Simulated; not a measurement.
Hypothetical CsCl type NbP, thickness series

Start from NbP in the CsCl type structure (space group Pm-3m, No. 221; a = 3.110 Å; a hypothetical phase, not in the database extracts checked). Axes: x, y, z lie along the cube axes.

Free-standing slabs (2 atom(s) a layer) normal to [110] with 15 Å of vacuum; in-plane cell held at bulk.

Calculations: unnamed code, PBE, PAW, cutoff 420 eV, no spin-orbit coupling.

Notes on the quantities. excess energy per area of both faces: slab less bulk energy over the cell's area: twice a surface energy; uncertain by up to 0.2 J/m².

```csv
change,excess energy per area of both faces,thickness between the outermost nuclei,shortest interatomic distance
base,–,–,2.693 Å
1 layer,–,–,2.693 Å
2 layers,1.71 J/m²,2.26 Å,2.537 Å
3 layers,2.6 J/m²,4.48 Å,2.552 Å
4 layers,(withheld),6.68 Å,2.523 Å
5 layers,2.4 J/m²,8.86 Å,2.545 Å
6 layers,2.3 J/m²,11.12 Å,2.537 Å
7 layers,2.3 J/m²,13.29 Å,(withheld)
```

Q: Some entries are withheld; estimate them.

A: 
- 4 layers, excess energy per area of both faces: 2.2 J/m²
- 7 layers, shortest interatomic distance: 2.542 Å

Slab and bulk use different k-meshes, which limits the precision of the excess energy. Whether these cells are dynamically stable was not tested. The final runs are not spin-polarised. NbP has a high density of states at the Fermi level and may be magnetic at this level.
